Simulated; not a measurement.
Structure of amorphous Zr20O43Y2 (periodic cell): The frame is taken from the quench, at a set temperature of 300 K (mean kinetic temperature of the stretch 348 K), run with the CHGNet potential and a short-range wall. O atoms were pushed apart under 1.9 Å during the dynamics, to hinder bonds among them. The volume is set by the preparation, not predicted. It is a model cell: composition and starting density were chosen by hand, and all elements were melted together. The stretch lasted under a few ps.

```
Y2Zr20O43
1.0
    9.45688     0.00000     0.00000
    0.00000     9.45688     0.00000
    0.00000     0.00000     9.45688
Zr O Y
20 43 2
Direct
  0.02862   0.13648   0.08120
  0.18800   0.53138   0.18793
  0.95844   0.00093   0.45937
  0.35253   0.21490   0.16728
  0.31976   0.68674   0.56932
  0.26139   0.36303   0.82806
  0.16188   0.75446   0.91856
  0.71246   0.62901   0.76945
  0.63778   0.74567   0.40613
  0.52019   0.87247   0.98430
  0.85402   0.27822   0.69820
  0.84681   0.93205   0.83583
  0.27676   0.86871   0.28266
  0.61738   0.24280   0.89589
  0.59086   0.50477   0.11190
  0.83125   0.40334   0.33900
  0.97738   0.65340   0.52420
  0.85511   0.76797   0.13730
  0.15513   0.29790   0.50860
  0.68978   0.09568   0.23925
  0.84706   0.71168   0.36391
  0.84383   0.16423   0.88381
  0.80728   0.54155   0.15501
  0.49411   0.07072   0.89193
  0.57432   0.64240   0.93857
  0.28635   0.65312   0.35486
  0.87687   0.71274   0.91797
  0.34134   0.27632   0.38237
  0.94586   0.22243   0.46835
  0.75057   0.43216   0.84490
  0.18607   0.05089   0.20721
  0.71434   0.95566   0.40720
  0.17462   0.07906   0.52407
  0.14667   0.32681   0.15726
  0.89928   0.04790   0.65465
  0.72515   0.95206   0.05114
  0.32437   0.80807   0.06912
  0.34600   0.24404   0.65980
  0.87242   0.25447   0.18043
  0.04748   0.48670   0.38233
  0.64765   0.85364   0.79856
  0.63346   0.22608   0.67564
  0.30056   0.47555   0.59305
  0.46999   0.02355   0.20247
  0.82962   0.48246   0.56420
  0.67209   0.26938   0.37065
  0.21236   0.54642   0.93429
  0.10054   0.83829   0.42153
  0.07075   0.71142   0.14157
  0.22725   0.19781   0.96098
  0.61158   0.74903   0.18309
  0.83313   0.77271   0.63876
  0.12009   0.68976   0.67839
  0.57542   0.26940   0.11999
  0.54871   0.65091   0.60499
  0.46629   0.38899   0.89191
  0.38883   0.45299   0.15999
  0.42168   0.86762   0.46142
  0.91614   0.98438   0.23317
  0.62747   0.52503   0.35382
  0.32829   0.83850   0.78389
  0.04149   0.94573   0.95768
  0.06181   0.33626   0.71382
  0.51794   0.37400   0.52772
  0.38128   0.02378   0.66449
```

The numbers are results of PBE, scalar-relativistic without spin-orbit coupling (plane waves to 420 eV, PAW), not measurements. Sampling: the zone centre alone; Fermi-Dirac width 0.02 eV; no spin polarisation.

Q: What static pressure (without the ions' kinetic part) does the frame have on this sampling and cutoff?

A: -54.3 kbar

Q: What forces act on the atoms?

A: 
| atom | Fx | Fy | Fz |
|---|---|---|---|
| Zr1 | 0.34 | 0.43 | 0.75 |
| Zr2 | 0.46 | -1.06 | 0.40 |
| Zr3 | 1.06 | 0.18 | -0.56 |
| Zr4 | -0.46 | 1.00 | 0.70 |
| Zr5 | 0.26 | -0.25 | 1.15 |
| Zr6 | 0.32 | -0.71 | -0.12 |
| Zr7 | 0.53 | 0.24 | -0.78 |
| Zr8 | -0.58 | 1.25 | 0.09 |
| Zr9 | -0.59 | 0.20 | 0.46 |
| Zr10 | 0.60 | -0.79 | 0.01 |
| Zr11 | 1.13 | -0.25 | -1.78 |
| Zr12 | -0.84 | 0.37 | -1.36 |
| Zr13 | 0.43 | 0.88 | 0.12 |
| Zr14 | -0.73 | -0.17 | -0.12 |
| Zr15 | -0.17 | 1.67 | -0.07 |
| Zr16 | 0.10 | 0.83 | -0.89 |
| Zr17 | -0.12 | 0.02 | 0.24 |
| Zr18 | -0.16 | -0.61 | 0.29 |
| Zr19 | 2.00 | -1.40 | 0.08 |
| Zr20 | 0.79 | -0.32 | 0.75 |
| O21 | -0.07 | 0.36 | -0.88 |
| O22 | -0.25 | -0.24 | 1.07 |
| O23 | -0.01 | -0.48 | -0.30 |
| O24 | -0.28 | -0.51 | 0.02 |
| O25 | -0.04 | 0.29 | 0.56 |
| O26 | 0.18 | -0.12 | -0.40 |
| O27 | 0.24 | 1.11 | -0.06 |
| O28 | 0.00 | -0.10 | -0.97 |
| O29 | -0.15 | 1.35 | -0.40 |
| O30 | 0.21 | -1.13 | -0.24 |
| O31 | 0.26 | 0.39 | 0.09 |
| O32 | -0.32 | 0.45 | -0.30 |
| O33 | -0.64 | 0.20 | 0.11 |
| O34 | -0.84 | 0.10 | 0.81 |
| O35 | -0.61 | -0.34 | 1.48 |
| O36 | 0.39 | -0.02 | -0.82 |
| O37 | -0.55 | -0.29 | 0.17 |
| O38 | -0.53 | -0.05 | 0.80 |
| O39 | -0.36 | -1.02 | -0.25 |
| O40 | 0.45 | -0.36 | 0.03 |
| O41 | -0.07 | 0.67 | 0.67 |
| O42 | 0.59 | 0.33 | -0.05 |
| O43 | -0.19 | 1.36 | -0.09 |
| O44 | 0.20 | -0.01 | -0.13 |
| O45 | -0.12 | -0.25 | 0.74 |
| O46 | -0.36 | -1.57 | 0.86 |
| O47 | -0.86 | 0.72 | 0.94 |
| O48 | -0.17 | -0.60 | 0.55 |
| O49 | 0.39 | 0.09 | -0.55 |
| O50 | -0.02 | 0.10 | -0.48 |
| O51 | -0.10 | -0.17 | 0.96 |
| O52 | 0.93 | -0.74 | -0.16 |
| O53 | 0.63 | 0.11 | 0.46 |
| O54 | 0.64 | -0.39 | -1.00 |
| O55 | -0.44 | -0.85 | -0.40 |
| O56 | 0.13 | -0.21 | -0.24 |
| O57 | -0.42 | 0.67 | 0.24 |
| O58 | -0.53 | -0.24 | 0.13 |
| O59 | -0.26 | 0.35 | -0.19 |
| O60 | -0.57 | 0.22 | -0.18 |
| O61 | -0.42 | -0.73 | 0.18 |
| O62 | -0.78 | -0.40 | -0.70 |
| O63 | 0.69 | 0.12 | -0.14 |
| Y64 | -0.60 | -0.13 | -0.70 |
| Y65 | 0.29 | 0.44 | -0.60 |
(forces in eV/Å)
